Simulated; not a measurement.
Here is the system:

End structure of the (110) surface of CoSi in its 1x1 cell (cut with top plane Si, bottom plane Si), outermost plane spacing 0.40 Å in the ideal cut (one of several cuts of this face), with 2 Si a cell over the bulk's ratio:

```
CELL_PARAMETERS angstrom
      4.43040     0.00000     0.00000
      0.00000     6.26554     0.00000
      0.00000     0.00000    26.00000
ATOMIC_POSITIONS crystal
  Si 0.75271 0.49683 0.31231
  Si 0.35379 0.21477 0.32795
  Co 0.85939 0.14877 0.35109
  Si 0.15273 0.84452 0.34970
  Co 0.63885 0.75426 0.37393
  Co 0.15734 0.49823 0.38003
  Co 0.36775 0.10312 0.41252
  Si 0.66473 0.40937 0.40817
  Si 0.85448 0.99846 0.43244
  Si 0.35335 0.74757 0.44710
  Co 0.86728 0.64248 0.46963
  Si 0.16562 0.34268 0.46960
  Co 0.65515 0.25272 0.49458
  Co 0.15515 0.99728 0.50542
  Co 0.36728 0.60752 0.53037
  Si 0.66562 0.90732 0.53040
  Si 0.85335 0.50243 0.55290
  Si 0.35448 0.25154 0.56756
  Co 0.86775 0.14688 0.58748
  Si 0.16473 0.84063 0.59183
  Co 0.65734 0.75177 0.61997
  Co 0.13885 0.49574 0.62607
  Co 0.35939 0.10123 0.64891
  Si 0.65273 0.40548 0.65030
  Si 0.85379 0.03523 0.67205
  Si 0.25271 0.75317 0.68769
```

Slab: 26 atoms, Co12Si14, 9.8 Å thick at the start (thin: gaps and levels are the slab's own); k 9x6x1, smearing 0.1 eV, dipole-corrected; all atoms relaxed; symmetry of the start imposed; no spin (magnetic order not tried), no spin-orbit, no U.

Task: What work function of the top face does PBE give?

Result: 4.74 eV
